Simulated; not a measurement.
Results of r²SCAN (PAW) for wurtzite ZnTe (metastable phase).

Numerical settings: plane-wave cutoff 560 eV, 12×12×6 k mesh (along the axes of the cell as run), Fermi–Dirac smearing 0.01 eV, scalar-relativistic PAW data made under PBE.

Energies at three volumes about the minimum:

| V (Å³/atom) | E − E_lowest (meV/atom) |
|---|---|
| 28.012 | 1.84 |
| 28.584 | 0.00 |
| 29.156 | 1.69 |

### Question
Fit a parabola by hand: where is the minimum, and what is the bulk modulus?

### Answer
Slopes: (0.00 − 1.84)/(28.584 − 28.012) = -3.217 and (1.69 − 0.00)/(29.156 − 28.584) = 2.955 meV/Å³. Curvature E″ = 2 × (2.955 − (-3.217))/(29.156 − 28.012) = 10.790 meV/Å⁶. From the middle of the first interval, the slope vanishes at V0 = 28.2980 − (-3.217)/10.790 = 28.596 Å³/atom. B = V0 E″ = 28.596 × 10.790 meV/Å³ × 0.1602 GPa per meV/Å³ = 49.4 GPa. The full Birch–Murnaghan fit to all volumes gives V0 = 28.585 Å³/atom and B0 = 49.4 GPa.

Shape and atoms are relaxed at each volume.

Note: the bulk modulus comes from volumes at which shape and atoms were relaxed.
